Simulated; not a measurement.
The reference is VN in the rock salt structure (space group Fm-3m, No. 225; a = 4.118 Å; relaxed with 0.1 eV smearing). Axes: x, y, z lie along the cube axes.

Calculations: unnamed code, PBE, PAW, cutoff 420 eV, no spin-orbit coupling, earlier PAW set.

It is then changed as follows: the cell is compressed by 3.69 % along x with no lateral relaxation; the atoms relax in the strained cell.

### Question
Predict the stress tensor and what it implies for the stiffness.

### Answer
Stress of the strained cell less that of the base (GPa, compression positive):
```
   28.6     0.0     0.0
    0.0     6.5     0.0
    0.0     0.0     6.5
```

Then −Δσ_ii/ε with ε = -0.0369 gives secant stiffness values (nonlinear terms included at this strain): C11 ≈ 776 GPa, C12 ≈ 176 GPa and C13 ≈ 176 GPa.

As a check, the harmonic strain energy −½ V₀ Δσ:ε is 29 meV/atom; the computed energy rise is 27 meV/atom.

Stability against distortions was not tested. All final runs are without spin polarisation.
